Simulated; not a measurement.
**Effective masses and thermopower of GaP (P6_3mc)**

```
GaP
1.0
    3.83279     0.00000     0.00000
   -1.91639     3.31929     0.00000
    0.00000     0.00000     6.31848
Ga P
2 2
Direct
  0.66667   0.33333   0.50006
  0.33333   0.66667   0.00006
  0.66667   0.33333   0.87394
  0.33333   0.66667   0.37394
```

The numbers are results of r2SCAN, rigid bands (plane waves, PAW, scalar-relativistic), not measurements. Condition of this run: functional r2SCAN on the same cell. How the cell was made: cell and atoms relaxed with PBEsol.

```
Property                                                                                                                                                           Value
---------------------------------------------------------------------------------------------------------------------------------------  -------------------------------
band gap                                                                                                                                                         1.76 eV
electron conductivity mass (300 K, dilute)                                                                                               0.29 (x), 0.29 (y), 0.40 (z) mₑ
hole conductivity mass (300 K, dilute)                                                                                                   0.53 (x), 0.53 (y), 0.89 (z) mₑ
effective density of states N_c (300 K)                                                                                                                      7.0e19 cm⁻³
effective density of states N_v (300 K)                                                                                                                      2.5e19 cm⁻³
density-of-states mass, electrons                                                                                                                                1.98 mₑ
density-of-states mass, holes                                                                                                                                    1.01 mₑ
Seebeck coefficient, n-type 1e19 cm⁻³, 300 K                                                                                                                   -427 μV/K
best n-type power factor at 300 K for τ = 10 fs (best axis; densities from 1e16 to 1e21 cm⁻³ tried, whether or not they can be reached)       70 μW/(cm·K²) at 3e20 cm⁻³
Seebeck coefficient, p-type 1e19 cm⁻³, 300 K                                                                                                                    294 μV/K
best p-type power factor at 300 K for τ = 10 fs (best axis; densities from 1e16 to 1e21 cm⁻³ tried, whether or not they can be reached)      7.2 μW/(cm·K²) at 1e20 cm⁻³
```

Rigid bands; masses and Seebeck coefficients take one relaxation time τ for all states and one kind of carrier; polarons and phonon drag are left out. Spin-orbit coupling is left out; where it splits the top of the valence band, N_v and the p-type Seebeck coefficient come out somewhat high without it. Geometry: cell and atoms relaxed with PBEsol.

GaP (P6_3mc) is not the form stable at room temperature and pressure; it is a metastable, high-pressure, high- or low-temperature or hypothetical form.
